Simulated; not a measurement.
**Response to strain in LiNbO3**

Base system: LiNbO3 (space group R-3c, No. 167; a = 5.182 Å, c = 13.648 Å (hexagonal axes)). This is the paraelectric high-temperature phase, kept non-polar by symmetry in all rows; the ground state is the ferroelectric R3c phase. Axes: x lies along a and z along c of the hexagonal cell.

Strains are applied to the cell and any free atomic positions relax; under biaxial strain the out-of-plane vector relaxes too; under stress the whole cell relaxes.

Computed with PBEsol (plane waves to 420 eV, PAW, no spin-orbit coupling).

Notes on the quantities. energy relative to the base: free energy F.

| variant | energy relative to the base | smallest direct gap | volume per atom | band gap |
|---|---|---|---|---|
| base | 0 meV/atom | 2.65 eV | 10.58 Å³ | 2.55 eV |
| biaxial strain −2.70 %, plane normal [001], relaxed out of plane | +14 meV/atom | 2.76 eV | 10.24 Å³ | 2.59 eV |
| biaxial strain −0.79 %, plane normal [001], relaxed out of plane | +1.2 meV/atom | 2.68 eV | (withheld) | (withheld) |
| uniaxial stress, 0.5 GPa compression along z | 0.0 meV/atom | 2.65 eV | 10.57 Å³ | 2.56 eV |

Task: What belongs in the blanks?

Result: 
- biaxial strain −0.79 %, plane normal [001], relaxed out of plane, volume per atom: 10.48 Å³
- biaxial strain −0.79 %, plane normal [001], relaxed out of plane, band gap: 2.57 eV

Stability under load was not tested beyond the relaxation.

The program is a quantum-chemistry and plane-wave code.
